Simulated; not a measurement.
A computed series for ZrS2: response to strain

Base system: ZrS2 in the CdI2 type structure (space group P-3m1, No. 164; layered, stacked along the Cartesian z axis).

```xyz
3
Lattice="3.6743 0.0000 0.0000 -1.8372 3.1820 0.0000 0.0000 0.0000 5.8603" Properties=species:S:1:pos:R:3 pbc="T T T"
Zr     0.0000     0.0000     0.0000
S      0.0000     2.1214     1.4425
S      1.8372     1.0607     4.4178
```

Cartesian axes are those of the cell as printed.

Strains are applied to the cell and any free atomic positions relax; under biaxial strain the out-of-plane vector relaxes too; under stress the whole cell relaxes.

The values are results of an electronic-structure code, r2SCAN+rVV10, PAW, cutoff 500 eV, without spin-orbit coupling, not measurements.

Notes on the quantities. pressure: mean of the normal stresses, compression positive.

| change | band gap | pressure | smallest direct gap |
|---|---|---|---|
| base | 1.17 eV | 0.1 kbar | 1.81 eV |
| biaxial strain +0.15 %, plane normal [001], relaxed out of plane | 1.17 eV | -1.6 kbar | 1.79 eV |
| biaxial strain +4.46 %, plane normal [001], relaxed out of plane | 1.35 eV | -42.3 kbar | 1.51 eV |
| biaxial strain +4.99 %, plane normal [001], relaxed out of plane | 1.37 eV | -46.5 kbar | 1.48 eV |
| isotropic strain −0.76 % | 1.08 eV | 11.1 kbar | 1.80 eV |
| isotropic strain −0.27 % | 1.14 eV | 3.9 kbar | 1.80 eV |
| uniaxial strain ε_xx = −4.22 % | 0.82 eV | 28.4 kbar | 1.62 eV |
| uniaxial strain ε_xx = +1.92 % | 1.21 eV | -10.9 kbar | 1.69 eV |
| uniaxial strain ε_zz = +5.84 % | [?] | [?] | [?] |
| uniaxial stress, 3 GPa compression along z | 0.92 eV | – | 1.45 eV |

Question: Complete the table.

Answer: 
- uniaxial strain ε_zz = +5.84 %, band gap: 1.38 eV
- uniaxial strain ε_zz = +5.84 %, pressure: -5.9 kbar
- uniaxial strain ε_zz = +5.84 %, smallest direct gap: 2.00 eV

Stability under load was not tested beyond the relaxation.
